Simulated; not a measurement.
Base system: KNbO3 in the cubic perovskite structure (space group Pm-3m, No. 221; a = 3.986 Å). Axes: x, y, z lie along the cube axes.

Perturbation: the cell is compressed by 3.62 % along x with no lateral relaxation, atoms relaxed at fixed cell.

Levels (PAW): PBEsol (420 eV, no spin-orbit coupling); HSE06 (420 eV, no SOC).

The geometry is relaxed with PBEsol.

```
Property          Result
---------------  -------
PBEsol band gap  1.55 eV
```

With HSE06 at the same geometry, the band gap rises by 1.33 eV (1.55 eV → 2.88 eV).

Single points use the geometry relaxed with PBEsol. The hybrid gap comes from the SCF mesh plus the semilocal run's edge points and a few special points and is an upper bound. The cells carry an imposed strain or load. Whether these cells are dynamically stable was not tested. Many cubic perovskites are stable only at high temperature; tilts and polar distortions were not tested. This is not the structure that KNbO3 has at room temperature and ambient pressure.
